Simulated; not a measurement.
A stack in vacuum: 3 layers of HfS2, started at antiparallel, no shift (HfS2 octahedral (1T); facing S atop S, which symmetry holds and which is mostly a maximum against sliding).

Levels used, each named beside its values: PBE+D3(BJ) (plane waves to 420 eV, PAW); PBE+D3(BJ) with spin-orbit coupling (plane waves to 420 eV, PAW). Geometries and values that name no level are of the first. Values not marked SOC have no spin–orbit coupling; PBE gaps are too small against experiment. Its k-point mesh 9×9×1, Fermi–Dirac width 0.01 eV. A dipole correction is on.

Problem. Predict its spacing and gap.

Solution. 
- gap between facing atomic planes: 3.40, 3.40 Å
- step of the vacuum level across the stack (top less bottom): 0.00 eV
- PBE gap over the mesh and listed points off it: 1.03 eV, indirect (lowest direct gap 1.76 eV)
- valence and conduction edges under the vacuum level of the lower face: 6.33 and 5.31 eV
- PBE+SOC gap at the same geometry: 0.96 eV
